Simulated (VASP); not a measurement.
**Zr: shear stress against shear**

Zr (hcp, P6_3/mmc, 23.355 Å³/atom and stress up to 0.27 GPa in the relaxed cell, c along z) under an engineering shear γ in the yz plane. PBE in VASP (plane waves, PAW), 480 eV, 18×18×10 Γ-centred mesh, Methfessel-Paxton smearing 0.10 eV; ions are relaxed, or left where forces stay under 0.02 eV/Å, within the symmetry of each cell. Stress is positive for a compressed cell.

Here s stands for strain and y for shear stress.

```
strain (%)  shear stress (GPa)
----------  ------------------
0.00                      0.00
0.50                     -0.13
1.00                     -0.26
1.50                     -0.39
3.00                         ?
```

The 4 complete rows are fitted with a straight line, y against s. Means: s 0.75000, y -0.195. About the means, the sum of products is -0.32500 and the sum of squares of s is 1.2500; the slope is their ratio. Least squares gives y = 0.000 - 0.2600·s. Residuals (row less fit): 0.000, 0.000, 0.000, 0.000; standard error 0.000 (degrees of freedom: 2). The slope gives the elastic constant C44 = about 26 GPa.

Problem. What does the fit predict for y at s = 3.00, and how far is the calculated value from it?

Solution. y = 0.000 - 0.2600 × 3.0 = -0.780 GPa. The calculation gives -0.76 GPa, 0.020 GPa above the prediction (2.6 % of the range of y in the table). The row lies outside the fitted rows, so this is an extrapolation. The scatter of the fitted rows lies at the last printed digit.

In a metal these values are sensitive to mesh and smearing; energies are taken to zero smearing, stresses follow the free energy. The runs aren't spin-polarised. Rows are the converged runs of the series near zero and its far end; series whose fitted rows scatter by over a few per cent of the range, as at a crossing or softening among them, aren't shown in this form, nor equations of state whose B0' disagrees with the runs' pressures. Most that stay on the fit to the last digits aren't either.
